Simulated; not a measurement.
Band offsets of ZnS less Si at a (110) junction, both in the zinc blende type on the lattice of Si strained by +3 %, plain interfaces, from a 7/7 superlattice relaxed at PBE. Every level ran on that geometry; hybrids on coarser meshes.

Values marked by level come from PBE (plane waves to 420 eV, PAW); r2SCAN (plane waves to 500 eV, PAW); HSE06 (plane waves to 420 eV, PAW); HSE06 with spin-orbit coupling (plane waves to 420 eV, PAW). Geometries and values that name no level are of the first. Values not marked SOC have no spin–orbit coupling; PBE gaps are too small against experiment. Its k-point mesh 6×4×1, Fermi–Dirac width 0.01 eV. HSE06 ran on meshes of its own (5×4×5, 4×3×1, 4×3×5); its edges and gaps are taken over the mesh and over extra points off it, mostly where PBE has its edges.

```json
[
 {"level": "PBE", "valence offset (eV)": "-1.34", "conduction offset (eV)": "-0.15", "alignment": "–"},
 {"level": "r2SCAN", "valence offset (eV)": "-1.49", "conduction offset (eV)": "+0.06", "alignment": "–"},
 {"level": "HSE06 edges, PBE line-up", "valence offset (eV)": "(withheld)", "conduction offset (eV)": "(withheld)", "alignment": "–"},
 {"level": "HSE06", "valence offset (eV)": "(withheld)", "conduction offset (eV)": "(withheld)", "alignment": "–"},
 {"level": "HSE06+SOC", "valence offset (eV)": "(withheld)", "conduction offset (eV)": "(withheld)", "alignment": "–"}
]
```

Task: Complete the blanks.

Result: 
- HSE06 edges, PBE line-up, valence offset (eV): -1.71
- HSE06 edges, PBE line-up, conduction offset (eV): +0.11
- HSE06, valence offset (eV): -1.72
- HSE06, conduction offset (eV): +0.09
- HSE06+SOC, valence offset (eV): -1.72
- HSE06+SOC, conduction offset (eV): +0.09

Against the last row, PBE's valence offset differs by +0.38 eV and its conduction offset by -0.24 eV (PBE less that row).
